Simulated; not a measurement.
Consider TlBr in the zinc blende structure (space group F-43m, No. 216; a = 7.3107 Å; a hypothetical phase, not in the database extracts checked). Axes: x, y, z lie along the cube axes.

Computed with Kohn–Sham DFT with the PBEsol functional, run with PAW and 420 eV plane waves, without spin-orbit coupling.

Before the change:

- Band gap: 2.76 eV
- Shortest interatomic distance: 3.166 Å
- Smallest direct gap: 2.91 eV

Now apply this change: a free-standing slab of 7 layers (14 atoms, 2 a layer) is cut normal to [110], with 15 Å of vacuum and the in-plane cell held at bulk. The atoms are then relaxed, and the outer layers move far inwards, so the slab doesn't keep the zinc blende layer spacing.

### Question
Estimate the effect on the gap character.

### Answer
The gap character amounts to indirect, X → Z.

### Question
What does the calculation give for the band gap after the change?

### Answer
The band gap decreases by 0.399 eV (2.76 eV → 2.37 eV).

### Question
What does the calculation give for the shortest interatomic distance after the change?

### Answer
The shortest interatomic distance drops by 0.226 Å (3.166 Å → 2.940 Å).

### Question
How does this affect the excess energy per area of both faces?

### Answer
The excess energy per area of both faces (relaxed slab less zinc blende bulk energy, over the cell's area) is 0.03 J/m². As the slab rearranged strongly, this isn't simply twice the surface energy of zinc blende TlBr.

### Question
What happens to the smallest direct gap?

### Answer
The smallest direct gap shrinks by 0.33 eV, from 2.91 eV to 2.58 eV.

Slab and bulk use different k-meshes, which limits the precision of the excess energy. With Tl present, leaving out spin-orbit coupling can change the band edges. Whether these cells are dynamically stable was not tested. k-point labels follow each cell's own Brillouin zone.
